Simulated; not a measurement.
A 95-atom cell of C on the Zr site + O vacancy in polar orthorhombic ZrO2, charge 0, off equilibrium (a step of a relaxation). The numbers are results of PBE, PAW (plane waves to 420 eV), not measurements. 2×2×2 shifted k-points, no spin polarisation. The relaxation began from host sites, with small random moves.

```
95
Lattice="10.648 0.000 0.000 0.000 10.196 0.000 0.000 0.000 10.256" Properties=species:S:1:pos:R:3 pbc="T T T"
C      0.768     1.826     1.494
Zr     2.472     1.265     3.901
Zr     2.849     3.744     1.275
Zr     5.151     3.723     3.891
O      0.792     0.273     3.323
O      1.222     2.731     0.146
O      1.349     2.511     2.396
O      1.925     0.348     0.618
O      3.349     4.724     3.135
O      3.857     2.362     0.048
O      4.082     2.352     2.601
O      4.596     4.750     0.564
Zr     0.168     1.357     6.437
Zr     2.451     1.324     9.070
Zr     2.827     3.710     6.453
Zr     5.167     3.726     9.004
O      0.709     0.307     8.269
O      1.212     2.729     5.128
O      1.446     2.709     7.774
O      1.957     0.331     5.753
O      3.388     4.759     8.273
O      3.865     2.353     5.179
O      4.119     2.368     7.744
O      4.600     4.757     5.713
Zr     0.160     6.466     1.345
Zr     2.501     6.438     3.888
Zr     2.805     8.859     1.334
Zr     5.148     8.835     3.910
O      0.723     5.387     3.126
O      1.169     7.862     0.044
O      1.468     7.807     2.616
O      1.947     5.441     0.581
O      3.408     9.835     3.158
O      3.838     7.468     0.054
O      4.116     7.455     2.625
O      4.616     9.862     0.591
Zr     0.167     6.386     6.424
Zr     2.499     6.424     9.020
Zr     2.842     8.841     6.455
Zr     5.155     8.842     9.019
O      0.714     5.416     8.285
O      1.211     7.803     5.185
O      1.452     7.803     7.729
O      1.951     5.412     5.713
O      3.369     9.850     8.293
O      3.867     7.463     5.183
O      4.119     7.466     7.744
O      4.604     9.856     5.721
Zr     5.489     1.351     1.332
Zr     7.864     1.381     3.842
Zr     8.172     3.688     1.325
Zr    10.405     3.691     3.848
O      6.066     0.303     3.129
O      6.485     2.692     0.049
O      6.745     2.725     2.608
O      7.365     0.319     0.596
O      8.703     4.800     3.151
O      9.075     2.500    -0.060
O      9.346     2.440     2.650
O      9.908     4.830     0.564
Zr     5.496     1.361     6.455
Zr     7.844     1.372     9.011
Zr     8.155     3.740     6.458
Zr    10.454     3.693     9.069
O      6.042     0.323     8.270
O      6.536     2.721     5.170
O      6.775     2.737     7.739
O      7.280     0.333     5.714
O      8.706     4.784     8.260
O      9.198     2.354     5.187
O      9.445     2.362     7.712
O      9.910     4.747     5.688
Zr     5.454     6.417     1.328
Zr     7.829     6.425     3.929
Zr     7.997     8.790     1.442
Zr    10.496     8.858     3.904
O      6.022     5.418     3.157
O      6.486     7.806     0.075
O      6.736     7.790     2.644
O      7.277     5.454     0.594
O      8.721     9.855     3.107
O      9.210     7.754     0.070
O      9.422     7.469     2.608
Zr     5.488     6.449     6.463
Zr     7.824     6.447     9.057
Zr     8.137     8.853     6.466
Zr    10.550     8.744     8.852
O      6.055     5.438     8.293
O      6.523     7.827     5.198
O      6.794     7.816     7.767
O      7.258     5.423     5.717
O      8.760     9.844     8.354
O      9.175     7.466     5.191
O      9.449     7.426     7.721
O      9.925     9.848     5.757
```

**Question.** Which atoms (counted from 1) feel the largest forces, and how much energy is released by the end of this relaxation?

**Answer.** 
```csv
atom,Fx,Fy,Fz,size (eV/Å)
C1,-1.61,-0.76,-2.55,3.10
O7,1.40,1.23,1.31,2.28
Zr3,0.87,0.71,-0.16,1.14
O8,0.83,-0.51,-0.26,1.01
O5,0.13,-0.37,0.84,0.93
Zr52,-0.52,0.37,0.54,0.84
```
Relaxation lowers the energy by 0.94 eV.
